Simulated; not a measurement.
We look at the surface energy of the Al(111) slab, the mean of its two faces. Reaction: 10 Al (fcc) → cell A.

Cell A: a slab of Al (fcc, Fm-3m) cut along (111), 10 atoms, hexagonal cell of 2.86 Å (7.1 Å²), symmetry P-3m1 within 0.02 Å, 21.0 Å thick under 16 Å of vacuum, in-plane vectors held at the crystal's; planes from bottom to top: Al × 10; all atoms within 0.5 Å of the crystal's sites, in a cell too small to show a reconstruction; spin state with PBE: run without spin, k-point mesh 18×18×1.
```
CELL_PARAMETERS angstrom
      2.85711     0.00000     0.00000
      1.42856     2.47433     0.00000
      0.00000     0.00000    36.99540
ATOMIC_POSITIONS crystal
  Al 0.00000 0.00000 0.21647
  Al 0.33333 0.33333 0.28008
  Al 0.66667 0.66667 0.34270
  Al 0.00000 0.00000 0.40576
  Al 0.33333 0.33333 0.46868
  Al 0.66667 0.66667 0.53132
  Al 0.00000 0.00000 0.59424
  Al 0.33333 0.33333 0.65730
  Al 0.66667 0.66667 0.71992
  Al 0.00000 0.00000 0.78353
```

Reference: Al (fcc, Fm-3m), 1 atom in the cell, the relaxed perfect crystal repeated, atoms not moved again, k-point mesh 18×18×20 on the run's own vectors.

Plane-wave PAW calculations with the program, its PAW set soft_1, cutoff 420 eV, 500 eV for r2SCAN. The structures are at rest with PBE, within the held lattices; other levels are single points on them. Neutral cells; Fermi-Dirac smearing of at most 0.10 eV in the solids, energies taken to zero width. The lattices are those relaxed with PBE, so at other levels the solids can be strained, which adds to the spread. A dispersion term (D3(BJ), or D4 for r2SCAN) was computed beside these levels and is taken off wherever the name lacks it. Space groups of crystals are read within 0.01 Å. Static lattices, no vibrational contributions. No structure search was made; lower ones may exist. No correction for cell size.

Q: Give the value at the level r2SCAN.

A: 0.91 J/m², for 10 Al (fcc) → cell A.

Q: What do the other levels give, and how wide is the spread?

A: 
```
Method      value (J/m²)  less r2SCAN
----------  ------------  -----------
PBE+D3(BJ)          1.18         0.27
r2SCAN+D4           1.06         0.15
```

The levels shown span 0.27 J/m², from r2SCAN (0.91) to PBE+D3(BJ) (1.18).
